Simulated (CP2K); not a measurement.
CP2K run on Hf₂Ni (P1, 6 atoms in the cell): self-consistent single point.

Method: PBEsol, GPW, DZVP-MOLOPT-SR-GTH basis, GTH-PBE potentials (GTH_POTENTIALS) (CP2K).

The change in words: atoms moved at random. Reference geometry:
```
CELL_PARAMETERS angstrom
      5.20114     0.00000     0.00000
     -2.56551     4.52438     0.00000
     -1.31781    -2.26219     4.49419
ATOMIC_POSITIONS crystal
  Hf 0.83439 0.66561 0.50000
  Hf 0.16561 0.33439 0.50000
  Hf 0.66561 0.16561 0.83122
  Hf 0.33439 0.83439 0.16878
  Ni 0.75000 0.75000 0.00000
  Ni 0.25000 0.25000 0.00000
```

Reference input (self-consistent single point, DFT PBEsol, GPW, DZVP-MOLOPT-SR-GTH basis, GTH-PBE potentials (GTH_POTENTIALS)): CUTOFF = 600 Ry; REL_CUTOFF = 40 Ry; SMEAR/METHOD = FERMI_DIRAC; ELECTRONIC_TEMPERATURE = 1160.45 K; KPOINTS/SCHEME = MONKHORST-PACK 6 6 6; GAMMA_CENTERED = T; XC_FUNCTIONAL = PBE:PBESOL; Hf/BASIS_SET = DZVP-MOLOPT-SR-GTH-q12; Hf/POTENTIAL = GTH-PBE-q12; Ni/BASIS_SET = DZVP-MOLOPT-SR-GTH-q18; Ni/POTENTIAL = GTH-PBE-q18; METHOD = GPW. This run's input differs from it in these lines:

```diff
@@ -72,8 +72,8 @@
       SCALED
-      Hf       0.83439000     0.66561000     0.50000000
-      Hf       0.16561000     0.33439000     0.50000000
-      Hf       0.66561000     0.16561000     0.83122000
-      Hf       0.33439000     0.83439000     0.16878000
-      Ni       0.75000000     0.75000000     0.00000000
-      Ni       0.25000000     0.25000000     0.00000000
+      Hf       0.81583400     0.64921000     0.48899400
+      Hf       0.19330300     0.36392600     0.51474000
+      Hf       0.66371500     0.15819200     0.83399500
+      Hf       0.32553000     0.83661900     0.16064000
+      Ni       0.74465900     0.74256400     0.00683000
+      Ni       0.25695900     0.24949100    -0.00519900
     &END COORD
```

The program printed (abridged):

```
 SCF WAVEFUNCTION OPTIMIZATION

  Step     Update method      Time    Convergence         Total energy    Change
     1 NoMix/Diag. 0.30E+00      -     1.55686905      -536.7300867781 -5.37E+02
     2 Broy./Diag. 0.30E+00      -     0.87843548      -528.8962455779  7.83E+00
     3 Broy./Diag. 0.30E+00      -     0.80895493      -567.0148863473 -3.81E+01
     4 Broy./Diag. 0.30E+00      -     0.13531071      -530.5370001274  3.65E+01
     5 Broy./Diag. 0.30E+00      -     0.09666475      -534.8998559813 -4.36E+00
     6 Broy./Diag. 0.30E+00      -     0.07094887      -537.0699102970 -2.17E+00
   [... 7 lines left out ...]
    14 Broy./Diag. 0.30E+00      -     0.00000739      -534.9622402627  1.17E-04
    15 Broy./Diag. 0.30E+00      -     0.00000303      -534.9620188081  2.21E-04
    16 Broy./Diag. 0.30E+00      -     0.00000401      -534.9619256312  9.32E-05
    17 Broy./Diag. 0.30E+00      -     0.00000031      -534.9617937920  1.32E-04
  *** SCF run converged in    17 steps ***

  Overlap energy of the core charge distribution:               0.00000000027268
  Self energy of the core charge distribution:               -812.43300030876912
  Core Hamiltonian energy:                                    207.31046176853943
  Hartree energy:                                             127.62827420331212
  Exchange-correlation energy:                                -57.46034890410243
  Electronic entropic energy:                                  -0.00718055182638
  Fermi energy:                                                 0.41688697760723

  Total energy:                                              -534.96179379199452
  Total energy (extrapolated to T->0):                       -534.95820351608131

   [... lines left out ...]

 STRESS| Analytical stress tensor [bar]
 STRESS|                        x                   y                   z
 STRESS|      x       -9.24876427311E+02   7.46343176111E+03  -4.73160790284E+03
 STRESS|      y        7.46343176111E+03  -1.95972768865E+04  -7.53601491331E+02
 STRESS|      z       -4.73160790284E+03  -7.53601491331E+02  -1.23367733993E+04
 STRESS| 1/3 Trace                                            -1.09529755710E+04
```

The run converged in 17 iterations. Against the reference run the free energy goes up by 24.6 meV/atom, the pressure goes from -1.95 to -1.10 GPa and the largest force goes from 0.032 to 1.162 eV/Å.

The starting cell comes from a database of computed structures (which also holds hypothetical and non-ambient phases and stackings), without a prior relaxation at this level. For this run, on top of that: atoms moved at random. Spin polarisation is off. Values carry the incompleteness of an atom-centred basis. The potentials were made for another functional than the one used. Forces in this geometry exceed 1 eV/Å.

Cost on one core of a shared machine: roughly 3 min.
